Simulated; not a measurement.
SiC (wurtzite, 2H), cut as (10-10) film, 6 layers, bare; geometry relaxed with PBE. The relaxation kept the symmetry of its start, so a lower minimum of less symmetry isn't excluded. The in-plane lattice is held at the bulk value. The smallest surface cell admits no reconstruction. With PBE the gap on the k-mesh of the run is 1.55 eV. k-points: Γ-centred 8×5×1 mesh; occupations: Fermi-Dirac, 0.020 eV; spin polarisation not allowed. Scalar-relativistic, no spin-orbit coupling.

**Question.** What gap does the program with HSE06 give on the same geometry and mesh?

**Answer.** 2.39 eV, wider by 0.84 eV.
